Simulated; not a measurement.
Structures of equal composition on the (100) surface of rock-salt TiC: B on all C sites of the second plane; B on all C sites of the top plane. The slabs share one bottom face, and each structure is named by its start. These are constructed structures in small cells; real faces may alloy, dewet or reconstruct in larger ones, and not all known structures of the face are among them. Slabs of about 13 Å, Fermi-Dirac smearing of 0.1 eV. Bottom of the slabs: a bare face, its two planes held. Relaxed from the named starts with such symmetry as they have, on meshes of like density; energies extrapolated to zero smearing; spin only where a row says so; no spin-orbit coupling, no U. Brackets mark spin-polarised runs, whose order is one that fits the cell.

Method: PBE (plane waves to 420 eV, PAW).

Q: Rank these by energy per 1x1 cell (lowest first), as PBE gives it.

A: B on all C sites of the top plane (0.000 eV), B on all C sites of the second plane (0.138 eV)
